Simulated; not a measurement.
# TiTe2, thickness series

Take TiTe₂ in the CdI2 type structure (space group P-3m1, No. 164; layered, stacked along the Cartesian z axis) as the base.

```yaml
crystal:
  lattice:
    - [3.69732, 0.00000, 0.00000]
    - [-1.84866, 3.20197, 0.00000]
    - [0.00000, 0.00000, 6.38398]
  atoms:
    - { symbol: Ti, position: [0.00000, 0.00000, 0.00000] }
    - { symbol: Te, position: [0.33333, 0.66667, 0.27110] }
    - { symbol: Te, position: [0.66667, 0.33333, 0.72890] }
```

Free-standing slabs (3 atom(s) a layer) normal to the stacking axis with 15 Å of vacuum; in-plane cell relaxed.

Levels (PAW): PBE-D3(BJ) (420 eV, no spin-orbit coupling); r2SCAN+rVV10 (500 eV, no spin-orbit coupling).

The base cell above is that of PBE-D3(BJ); each level relaxes its own structures.

```json
[
 {"case": "1 layer", "thickness between the outermost nuclei, PBE-D3(BJ)": "3.53 Å", "thickness between the outermost nuclei, r2SCAN+rVV10": "3.43 Å"},
 {"case": "2 layers", "thickness between the outermost nuclei, PBE-D3(BJ)": "9.99 Å", "thickness between the outermost nuclei, r2SCAN+rVV10": "10.12 Å"},
 {"case": "3 layers", "thickness between the outermost nuclei, PBE-D3(BJ)": "16.42 Å", "thickness between the outermost nuclei, r2SCAN+rVV10": "?"},
 {"case": "4 layers", "thickness between the outermost nuclei, PBE-D3(BJ)": "22.77 Å", "thickness between the outermost nuclei, r2SCAN+rVV10": "?"}
]
```

Task: What belongs in the blanks?

Result: 
- 3 layers, thickness between the outermost nuclei, r2SCAN+rVV10: 16.80 Å
- 4 layers, thickness between the outermost nuclei, r2SCAN+rVV10: 23.45 Å

The two levels differ by at most about 0.68 Å. They put the cases in the same order.

No phonon test of stability was made. All final runs are without spin polarisation.
